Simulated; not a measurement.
Cl on the 1x1 (0001) surface of hexagonal WC (cut with top plane W), one in a 1x1 cell, energies for each (7.4 Å²). Energies are against ½ Cl2(g), without zero-point or thermal terms; each row is named by its start.

Host crystal: hexagonal WC, a metal or without a clear band gap (PBE).

All values below come from PBE (plane waves to 420 eV, PAW).

Model: 8-atom slab, 8.4 Å thick at the start under the adsorbate (thin: gaps and levels are the slab's own), 12x12x1 mesh, Fermi-Dirac 0.1 eV, dipole correction, 3 atoms held, the rest relaxed; each run with such symmetry as its start has; no spin, no spin-orbit, no U, no dispersion correction.

A negative adsorption energy means that the adsorbate is more stable on the surface than in its reference. Starts that drift may end in the same place. Heights count from the host atoms within 0.3 Å of the top one.

| starting site | E_ads (eV) | height (Å) | nearest host atom (Å) | bonded to | Δ work function (eV) | lateral drift (Å) |
|---|---|---|---|---|---|---|
| top W | -1.21 | 2.26 | W 2.26 | W | 0.83 | 0.0 |
| over C at depth 1.4 Å | -1.48 | 1.90 | W 2.54 | 3 W | -1.22 | 0.0 |
| hollow W-W-W | -1.58 | 1.90 | W 2.54 | 3 W | -0.76 | 0.0 |
| bridge W-W (span 2.9 Å) | -1.58 | 1.90 | W 2.54 | 3 W | -0.76 | 0.8 |
